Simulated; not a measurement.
## SnO: O interstitial (started 1.97 Å from the nearest host atom)

Consider a 32-atom supercell of SnO in the litharge type structure (space group P4/nmm, No. 129; a = 3.769 Å, c = 4.560 Å; layered, stacked along the Cartesian z axis) at its relaxed geometry.

It is then changed as follows: one O atom is added in an open site, starting 1.97 Å from the nearest host atom, atoms relaxed at fixed cell.

Calculations: Kohn–Sham DFT with the PBEsol-D3(BJ) functional, run with PAW and 420 eV plane waves, without spin-orbit coupling, earlier PAW set. Γ-centred 5×5×5 mesh, Fermi–Dirac width 0.05 eV.

The largest displacement of a host atom from its site in the perfect cell comes out as 0.46 Å and the final site of the added atom amounts to 5 Sn at 1.92–2.67 Å.

The cell is small, so the values are those of an ordered compound at a high defect concentration; dilute-limit values will differ. The defect started off the fourfold axis, with only mirror symmetry (space group Cm), and relaxed to a site of higher symmetry (I4mm). No start without symmetry was tried, so it may sit on a saddle. All final runs are without spin polarisation. The defect cell is not spin-polarised.
